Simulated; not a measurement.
Start of a relaxation of Ta(N,C) alloy cell Ta8CN7 (rock salt start), prepared with a machine-learned potential:

```
CELL_PARAMETERS angstrom
      0.00000     4.43630     4.43630
      4.43630     0.00000     4.43630
      4.43630     4.43630     0.00000
ATOMIC_POSITIONS crystal
  Ta 0.99215 0.99215 0.00785
  Ta 0.00001 0.99999 0.49999
  Ta 0.99216 0.50784 0.00784
  Ta 0.99215 0.50785 0.49215
  Ta 0.50785 0.99215 0.00785
  Ta 0.50785 0.99215 0.49215
  Ta 0.50001 0.49999 0.99999
  Ta 0.50785 0.50785 0.49215
  N  0.25000 0.25000 0.25000
  N  0.25000 0.25000 0.75000
  N  0.25000 0.75000 0.25000
  N  0.24999 0.75001 0.75001
  N  0.75000 0.25000 0.25000
  N  0.75000 0.25000 0.75000
  C  0.75000 0.75000 0.25000
  N  0.74999 0.75001 0.75001
```

Level of theory: PBE (plane waves to 420 eV, PAW). No spin–orbit coupling; the runs are not spin-polarised. Its k-point mesh 5×5×5, Fermi–Dirac width 0.05 eV.

Held fixed: nothing of the cell; free forces relaxed under 0.03 eV/Å.

Problem. What does it relax into, and how much energy is released?

Solution. The energy falls by 0.472 eV per 16-atom cell, and the end has space group I4mm. The run held this symmetry from the start, so a still lower structure of lower symmetry isn't ruled out.

```
CELL_PARAMETERS angstrom
      0.00000     4.38497     4.38497
      4.51235     0.00000     4.38497
      4.51235     4.38497     0.00000
ATOMIC_POSITIONS crystal
  Ta 0.98415 0.01077 0.01585
  Ta 0.01637 0.98363 0.48363
  Ta 0.00442 0.49558 0.99558
  Ta 0.98415 0.51585 0.51077
  Ta 0.48923 0.01077 0.01585
  Ta 0.51329 0.98671 0.48671
  Ta 0.51637 0.48363 0.98363
  Ta 0.48923 0.51585 0.51077
  N  0.23798 0.26202 0.26605
  N  0.26291 0.23709 0.73709
  N  0.26847 0.73153 0.23153
  N  0.23798 0.76605 0.76202
  N  0.73395 0.26202 0.26605
  N  0.76847 0.23153 0.73153
  C  0.75907 0.74093 0.24093
  N  0.73395 0.76605 0.76202
```
